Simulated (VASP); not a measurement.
**InP: band gap against strain**

InP (zinc blende, F-43m, 26.410 Å³/atom and stress up to 0.07 GPa in the relaxed cell, cube axes along x, y and z) under an equal strain ε along x and y, with z held. PBE in VASP (plane waves, PAW), 480 eV, 10×10×10 Γ-centred mesh, Gaussian smearing 0.05 eV; ions are relaxed, or left where forces stay under 0.02 eV/Å, within the symmetry of each cell. Gaps are the smallest on the run's k-mesh, which can miss an edge that lies off it, without spin-orbit coupling; in all rows the valence edge lies at Γ and the conduction edge at Γ.

Here s stands for strain and Eg for gap.

```
strain (%)  gap (eV)
----------  --------
-3.00              ?
-1.50          0.589
-1.00          0.543
-0.50          0.496
0.00           0.449
```

Taking a straight line for Eg over the 4 complete rows: Means: s -0.75000, Eg 0.5192. About the means, the sum of products is -0.11675 and the sum of squares of s is 1.2500; the slope is their ratio. Least squares gives Eg = 0.4492 - 0.09340·s. Residuals (row less fit): -0.0003, 0.0004, 0.0001, -0.0002; standard error 0.0004 (degrees of freedom: 2). Over these rows the gap moves by -9.34 ± 0.03 eV per unit strain.

### Question
What does the fit predict for Eg at s = -3.00, and how far is the calculated value from it?

### Answer
Eg = 0.4492 - 0.09340 × (-3.0) = 0.7294 eV. The calculation gives 0.727 eV, 0.0024 eV below the prediction (0.9 % of the range of Eg in the table). The row lies outside the fitted rows, so this is an extrapolation. The scatter of the fitted rows lies at the last printed digit.

A polynomial of degree 2 through the 6 other runs of the series gives 0.727 there, so most of the miss is curvature that the fit leaves out. Spin-orbit coupling is left out, which can shift this property for InP. Rows are the converged runs of the series near zero and its far end; series whose fitted rows scatter by over a few per cent of the range, as at a crossing or softening among them, aren't shown in this form, nor equations of state whose B0' disagrees with the runs' pressures. Most that stay on the fit to the last digits aren't either.
